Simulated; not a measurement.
Effect of pressure −1 GPa on PbS

The parent structure is PbS in the rock salt structure (space group Fm-3m, No. 225; a = 5.9028 Å).

One thing is altered: hydrostatic tension (pressure −1 GPa).

All numbers come from PBEsol, PAW, 420 eV (scalar-relativistic without spin-orbit coupling), earlier PAW set. Settings: 10×10×10 k-points, 0.05 eV Fermi–Dirac smearing.

| quantity | base | changed | shift |
|---|---|---|---|
| volume per atom | 25.71 Å³ | 26.17 Å³ | +0.46 Å³ |
| density | 7.73 g/cm³ | 7.59 g/cm³ | -0.135 g/cm³ |
| shortest interatomic distance | 2.951 Å | 2.969 Å | +0.0174 Å |
| band gap | 0.20 eV | 0.27 eV | +0.07 eV |
| gap character | direct at L | direct at L | – |
| mean gap deformation potential ΔEg/Δln V | – | +3.8 eV | – |
| width of the top valence band | 3.57 eV | 3.44 eV | -0.137 eV |
| electron mass | 0.074 mₑ along k, 0.15 mₑ across (at L) | 0.094 mₑ along k, 0.15 mₑ across (at L) | – |
| hole mass | 0.079 mₑ along k, 0.11 mₑ across (at L) | 0.10 mₑ along k, 0.11 mₑ across (at L) | – |
| valley order (the lowest conduction-band minima on the path, energy above the VBM, named in the base's zone) | L along ⟨111⟩ 0.20 eV; a point along ⟨110⟩, about 0.7 Å⁻¹ from Γ 1.15 eV | L along ⟨111⟩ 0.27 eV; a point along ⟨110⟩, about 0.7 Å⁻¹ from Γ 1.19 eV | – |

Spin-orbit coupling, missing from the scalar runs, can matter with Pb. Load acts through the strain it causes; cell and atoms are relaxed under it. Effective masses come from finite differences of ±0.01 Å⁻¹. Along k means along the line from Γ to the band edge. Whether these cells are dynamically stable was not tested. The zero or small gap of PbS can change with the level of theory.
